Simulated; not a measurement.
One structure in several materials: [0001] wire, bare, 10 atoms a period

Computed with PBE (plane waves to 420 eV, PAW).

Model cells with vacuum, each cut from its own PBE crystal and relaxed in the symmetry of the start. Spin was allowed only where a name says so.

Scalar-relativistic, no spin-orbit coupling.

```tsv
material	work function (eV)
Co (hcp), spin-polarised, net moment 19.2 μB	4.06
Be (hcp)	4.17
Ti (hcp), spin-polarised, net moment 4.5 μB	___
Mg (hcp)	___
```

Question: Some entries are withheld; supply them.

Answer: 
- Ti (hcp), spin-polarised, net moment 4.5 μB, work function (eV): 3.11
- Mg (hcp), work function (eV): 3.44
